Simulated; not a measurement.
Computed with PBE (plane waves to 420 eV, PAW).

Planar average of the electrostatic potential across the slab, in eV from the Fermi level, for O on the 1x1 (001) surface of TiAl3 (cut with top plane 2 Al), one in a 1x1 cell, started at the site 'hollow Al-Al-Al-Al over Al at depth 2.1 Å':

```csv
z (Å),V (eV)
5.54,4.21
5.83,4.21
6.12,4.20
6.42,4.20
6.71,4.18
7.00,4.15
7.29,4.10
7.58,3.98
7.88,3.73
8.17,3.25
8.46,2.30
8.75,0.48
9.04,-2.89
9.33,-5.88
9.62,-6.65
9.92,-6.62
10.21,-6.10
10.50,-4.06
10.79,-2.09
11.08,-3.81
11.38,-7.46
11.67,-9.54
11.96,-9.74
12.25,-8.23
12.54,-5.01
12.83,-1.96
13.12,-2.40
13.42,-5.12
13.71,-6.48
14.00,-6.70
14.29,-6.47
14.58,-5.05
14.88,-2.35
15.17,-2.07
15.46,-4.76
15.75,-7.76
16.04,-9.49
16.33,-9.56
16.62,-7.48
16.92,-3.95
17.21,-2.49
17.50,-4.67
17.79,-6.55
18.08,-7.17
18.38,-7.88
18.67,-9.19
18.96,-7.46
19.25,-3.65
19.54,0.20
19.83,2.67
20.12,3.39
20.42,3.68
20.71,3.80
21.00,3.85
21.29,3.87
21.58,3.88
21.88,3.88
22.17,3.88
22.46,3.89
22.75,3.89
23.04,3.89
23.33,3.89
```

Slab: 11 atoms, 8.4 Å thick at the start under the adsorbate (thin: gaps and levels are the slab's own); k 8x8x1, smearing 0.1 eV, dipole-corrected; 4 atoms held, the rest relaxed; symmetry of the start imposed; no spin, no spin-orbit, no U, no dispersion correction. At the end it is bonded to 4 Al (two atoms of the cell and their periodic images). In PBE this state lies 0.09 eV over the lowest of the starts that converged ('bridge Al-Al (span 2.7 Å)').

Question: The surface cell has an area of 14.79 Å². What dipole along the normal does the step between the two vacuum levels imply?

Answer: the top vacuum level lies 0.33 eV below the bottom one; p = −ε₀ A ΔV (ε₀ = 0.005526 e/(V·Å)) gives 0.03 e·Å a cell.
